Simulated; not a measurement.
Abridged output:

```
Relaxation: its limit of steps is 50 (relax.max_steps)
Pseudopotential: Ge, paw, valence charge 14
Crystal: 2 atoms, lattice volume = 46.025 Å³
Basis set: ecut = 420 eV, 917 PW (Γ), exchange–correlation on 54×54×60 points (8 copies of the dense FFT grid, shifted against one another)
Bands: 18, of which v1, the nominal top of the filled ones, is band 14 counted from 1 (13 counted from 0)
Symmetry: 12 space group operations
k-points: 288 of 2744
Functional: x = pbe(κ = 0.804, μ = 0.2195149727645171), c = pbe(β = 0.06672455060314922)
SCF iter   1: F=—  HF=-8589.933689 eV  |F-HF|=—  |Δ(HF+E_count)|=         —  Δρ=1.34e-3  dr2=9.25e-4  ethr=1.77e-3  ⟨swp⟩=6.0  Hψ=24867  notcnv=0
SCF iter   2: F=—  HF=-8589.933146 eV  |F-HF|=—  |Δ(HF+E_count)|=   5.43e-4  Δρ=1.07e-3  dr2=5.62e-4  ethr=3.30e-6  ⟨swp⟩=2.0  Hψ=10488  notcnv=0
SCF 1 converged in 7 iterations: F = -8589.933242 eV  dr2 = 3.96e-8
relax step   1: F+E_penalty+E_count = -8589.93324179 eV  Δ(F+E_penalty+E_count) = +0.000e0 eV  max|allowed force component| = 3.307e-1 eV/Å  Δτ_max = 0.0000 Å  P = +2.637 GPa  Ω = 46.025 Å³  fix = [a, b, gamma]  reactions: a +4.604, b +4.604 GPa  (7 SCF iters, dr2 threshold 1.00e-7 eV, accepted)
[... steps on the carried basis left out ...]
relax step   3: F+E_penalty+E_count = -8589.93902983 eV  Δ(F+E_penalty+E_count) = -7.575e-5 eV  max|allowed force component| = 8.906e-4 eV/Å  Δτ_max = 0.0007 Å  P = +2.745 GPa  Ω = 45.875 Å³  energy of the carried Pulay correction = +2.434e-5 eV  fix = [a, b, gamma]  reactions: a +4.115, b +4.115 GPa  (4 SCF iters, dr2 threshold 1.48e-7 eV, accepted)
Crystal: 2 atoms, lattice volume = 45.875 Å³
SCF iter   1: F=—  HF=-8589.939005 eV  |F-HF|=—  |Δ(HF+E_count)|=         —  Δρ=1.32e-5  dr2=1.04e-7  ethr=2.25e-7  ⟨swp⟩=2.4  Hψ=36174  notcnv=0
SCF iter   2: F=—  HF=-8589.939005 eV  |F-HF|=—  |Δ(HF+E_count)|=   1.72e-7  Δρ=9.26e-6  dr2=5.90e-8  ethr=3.71e-10  ⟨swp⟩=2.2  Hψ=9144  notcnv=0
SCF 4 converged in 7 iterations: F = -8589.939006 eV  dr2 = 1.97e-13
SCF converged after 7 iterations
Free energy (F): -8589.939006 eV
Internal energy: -8589.938346 eV  (E = F + TS)
E sigma→0 (E₀):  -8589.938676 eV
Entropy (-TS):   -0.000659 eV (-0.330 meV/atom)
Fermi energy:    8.443059 eV
--- Forces (eV/Å), atoms counted from 1 ---
  atom   1  Ge    -0.00000000    -0.00000000    -0.00089754
  atom   2  Ge     0.00000000     0.00000000     0.00089754
--- Stress (GPa, compression-positive) ---
        4.114257       0.000000       0.000000
        0.000000       4.114257      -0.000000
        0.000000      -0.000000       0.003812
  P = ⅓ Tr σ = 2.7441 GPa (27.441 kbar)
--- Relaxed structure (3 steps of the walk, 3 accepted, 1 SCFs on fresh bases) ---
  cell:  # Å, volume = 45.8754 Å³
    - [3.9722664988215532, -2.442893727626354e-35, 9.560437921197766e-19]
    - [1.9861332494107766, 3.440083698581334, 8.566905598810119e-17]
    - [1.9861332494107766, -1.146694566193778, 3.3571642897104765]
  atoms:
    - { symbol: Ge, position: [-0.0030287770468569795, 0.0015143885234284898, 0.004543165570285467] }
    - { symbol: Ge, position: [0.5030287770468571, 0.24848561147657153, 0.7454568344297147] }
```

### Question
What was computed, and what are the main results?

### Answer
Ge, 2 atoms in the cell, with plane-wave PAW DFT at the PBE level (420 eV), no spin-orbit coupling. The last SCF converged to F = -8589.939006 eV, or -4294.9695 eV per atom, at a pressure of 2.74 GPa. The total energy compares only with runs of the same code, potentials and settings.

The cells carry an imposed strain or load. Stability against distortions was not tested. The cell was made from Ge in the diamond structure (space group Fd-3m, No. 227) by this change: biaxial strain −2.50 %, plane normal [111], relaxed out of plane.

Keys are those of the program.
